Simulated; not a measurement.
## Response to strain in MgS

The parent structure is MgS in the rock salt structure (space group Fm-3m, No. 225; a = 5.230 Å). Axes: x, y, z lie along the cube axes.

Strains are applied to the cell and any free atomic positions relax.

The values are results of PBE/PAW, scalar-relativistic without spin-orbit coupling, not measurements.

```tsv
uniaxial strain ε_zz (%)	band gap (eV)
0	2.76
0.5	2.72
1	2.69
1.5	?
2	2.63
2.5	2.60
3	2.57
```

Question: Fit E_g = E₀ + Dε (ε in %) to the rows shown and predict the withheld row.

Answer: Least squares on the printed values gives E₀ = 2.75 eV, D = -62.1 meV per % of strain (largest residual 0.01 eV); this predicts 2.66 eV, and the run gives 2.66 eV, in agreement.

Stability against distortions was not tested.
